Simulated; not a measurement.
A structure of InTe on CdI2 (CdI2 octahedral (1T); the planes next to the gap being I below and Te above; InTe a predicted or substrate-bound sheet, here free; layers strained to one cell) off equilibrium:

```
CELL_PARAMETERS angstrom
      4.24647     0.00000     0.00000
     -2.12323     3.67755     0.00000
      0.00000     0.00000    30.12000
ATOMIC_POSITIONS crystal
  I  0.66667 0.33333 0.29880
  Cd 0.00000 0.00000 0.35591
  I  0.33333 0.66667 0.41301
  Te 0.33333 0.66667 0.51594
  In 0.66667 0.33333 0.56175
  In 0.66667 0.33333 0.65538
  Te 0.33333 0.66667 0.70120
```

The numbers are results of PBE (plane waves to 420 eV, PAW), not measurements. No spin–orbit coupling. Its k-point mesh 9×9×1, Fermi–Dirac width 0.01 eV. A dipole correction is on.

Question: What forces act on the atoms (eV/Å, in the order given)?

Answer: 
| atom | Fx | Fy | Fz |
|---|---|---|---|
| I1 | 0.000 | 0.000 | -0.219 |
| Cd2 | 0.000 | 0.000 | -0.240 |
| I3 | 0.000 | 0.000 | -1.451 |
| Te4 | 0.000 | 0.000 | 1.144 |
| In5 | 0.000 | 0.000 | 0.752 |
| In6 | 0.000 | 0.000 | -0.437 |
| Te7 | 0.000 | 0.000 | 0.452 |
